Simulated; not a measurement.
## One-dimensional Si body, 16 atoms a period

These are PBE (plane waves to 420 eV, PAW) values and carry that method's errors. Mesh 1×1×16. The body is a buckled zigzag silicene ribbon with bare edges. It was run without spin polarisation; zigzag edges can order magnetically, which may open a gap and change the crossings, so these hold for the non-magnetic state only. The count of crossings is delicate: filled and empty bands overlap by only about 0.01 eV on the mesh, less than the smearing of 0.05 eV, and 1.5 % compression along the axis changes the count from 4 to 2. It repeats along c; a and b span vacuum. A hypothetical model. It keeps the symmetry and period of its start, so it need not be a minimum against all distortions. Buckling under compression is shut out by symmetry and the short period.

| Quantity | Value |
|---|---|
| period along the axis (16 atoms) | 3.853 Å |
| largest distance between nuclei across the axis | 24.68 Å |
| PBE gap | none (under 0.01 eV) |
| crossings of the Fermi level between Γ and the zone edge (49 points) | 4, each for both spins (ideal conductance 4 × 2e²/h) |
| axial stiffness dF/dε | 161 nN |

```xyz
16
Lattice="36.0000 0.0000 0.0000 0.0000 11.5000 0.0000 0.0000 0.0000 3.8534" Properties=species:S:1:pos:R:3 pbc="T T T"
Si     6.7484     6.0395     0.0000
Si     5.6642     5.3559     1.9267
Si    10.1766     5.9830     1.9267
Si     9.0038     5.7119     0.0000
Si    13.5355     5.9516     0.0000
Si    12.4034     5.5343     1.9267
Si    16.8820     5.9658     1.9267
Si    15.7651     5.4898     0.0000
Si    20.2349     6.0102     0.0000
Si    19.1180     5.5342     1.9267
Si    23.5966     5.9657     1.9267
Si    22.4645     5.5484     0.0000
Si    26.9962     5.7881     0.0000
Si    25.8234     5.5170     1.9267
Si    30.3358     6.1441     1.9267
Si    29.2516     5.4605     0.0000
```
